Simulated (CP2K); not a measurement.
A self-consistent single point of LuTlSe2 (R-3m, 4 atoms in the cell) with CP2K.

Computed with PBEsol, GPW, DZVP-MOLOPT-SR-GTH basis, GTH-PBE potentials (GTH_POTENTIALS) in CP2K 2026.2.

The change in words: lattice scaled by 0.98. Reference geometry:
```
CELL_PARAMETERS angstrom
      8.08876     0.00000     0.00000
      7.06023     3.94729     0.00000
      7.06023     1.83965     3.49239
ATOMIC_POSITIONS crystal
  Lu 0.00000 0.00000 0.00000
  Tl 0.50000 0.50000 0.50000
  Se 0.73314 0.73314 0.73314
  Se 0.26686 0.26686 0.26686
```

Reference input (self-consistent single point, DFT PBEsol, GPW, DZVP-MOLOPT-SR-GTH basis, GTH-PBE potentials (GTH_POTENTIALS)): CUTOFF = 500 Ry; REL_CUTOFF = 50 Ry; SMEAR/METHOD = FERMI_DIRAC; ELECTRONIC_TEMPERATURE = 232.09 K; KPOINTS/SCHEME = MONKHORST-PACK 6 6 6; GAMMA_CENTERED = T; XC_FUNCTIONAL = PBE:PBESOL; Lu/BASIS_SET = DZVP-MOLOPT-SR-GTH; Lu/POTENTIAL = GTH-PBE-q25; Tl/BASIS_SET = DZVP-MOLOPT-SR-GTH; Tl/POTENTIAL = GTH-PBE-q13; Se/BASIS_SET = DZVP-MOLOPT-SR-GTH. This run's input differs from it in these lines:

```diff
@@ -68,5 +68,5 @@
     &CELL
-      A 8.08875600 0.00000000 0.00000000
-      B 7.06023100 3.94729200 0.00000000
-      C 7.06023100 1.83964700 3.49239400
+      A 7.92698100 0.00000000 0.00000000
+      B 6.91902700 3.86834600 0.00000000
+      C 6.91902700 1.80285400 3.42254600
       PERIODIC XYZ
```

Output (repeated stretches shortened):

```
 SCF WAVEFUNCTION OPTIMIZATION

  Step     Update method      Time    Convergence         Total energy    Change
     1 NoMix/Diag. 0.30E+00      -     2.28602264      -331.5228245107 -3.32E+02
     2 Broy./Diag. 0.30E+00      -     0.02863118      -331.4855329922  3.73E-02
     3 Broy./Diag. 0.30E+00      -     0.10415011      -331.2532551876  2.32E-01
     4 Broy./Diag. 0.30E+00      -     0.02418586      -331.1812969973  7.20E-02
     5 Broy./Diag. 0.30E+00      -     0.01882686      -331.3254303164 -1.44E-01
     6 Broy./Diag. 0.30E+00      -     0.01300692      -331.3252239706  2.06E-04
   [... 6 lines left out ...]
    13 Broy./Diag. 0.30E+00      -     0.00000932      -331.2768133734  3.73E-04
    14 Broy./Diag. 0.30E+00      -     0.00000572      -331.2767318228  8.16E-05
    15 Broy./Diag. 0.30E+00      -     0.00000169      -331.2767249100  6.91E-06
    16 Broy./Diag. 0.30E+00      -     0.00000098      -331.2767238445  1.07E-06
  *** SCF run converged in    16 steps ***

  Overlap energy of the core charge distribution:               0.00000000004018
  Self energy of the core charge distribution:               -481.88410703111151
  Core Hamiltonian energy:                                    134.25827806085346
  Hartree energy:                                              50.04534504739784
  Exchange-correlation energy:                                -33.69623992161101
  Electronic entropic energy:                                  -0.00000000003700
  Fermi energy:                                                 0.24960157866343

  Total energy:                                              -331.27672384446799
  Total energy (extrapolated to T->0):                       -331.27672384444952

   [... lines left out ...]

 STRESS| Analytical stress tensor [bar]
 STRESS|                        x                   y                   z
 STRESS|      x        4.25681155515E+04   5.11912146159E+03   3.08935179699E+03
 STRESS|      y        5.11912146159E+03   2.42549323312E+04   8.05032663994E+02
 STRESS|      z        3.08935179699E+03   8.05032663994E+02   2.34066729138E+04
 STRESS| 1/3 Trace                                             3.00765735988E+04
```

The run converged in 16 iterations. Against the reference run the free energy goes down by 9.8 meV/atom, the pressure goes from -0.49 to 3.01 GPa, the largest force goes from 0.113 to 0.450 eV/Å and the gap on the mesh goes from 0.811 to 0.649 eV. The energy and the pressure don't agree with each other: pressures that are mostly positive along the compression call for a rise in energy, not a fall. So the numerical error in one or both is as large as the energy change, and its sign can't be trusted at these settings.

The starting cell comes from a database of computed structures (which also holds hypothetical and non-ambient phases and stackings), without a prior relaxation at this level. For this run, on top of that: lattice scaled by 0.98. Spin-orbit coupling is off. Values carry the incompleteness of an atom-centred basis. The potentials were made for another functional than the one used. Because energy and pressure disagree, these two runs don't settle the equilibrium volume at this level.

Cost on one core of a shared machine: roughly 5 min.
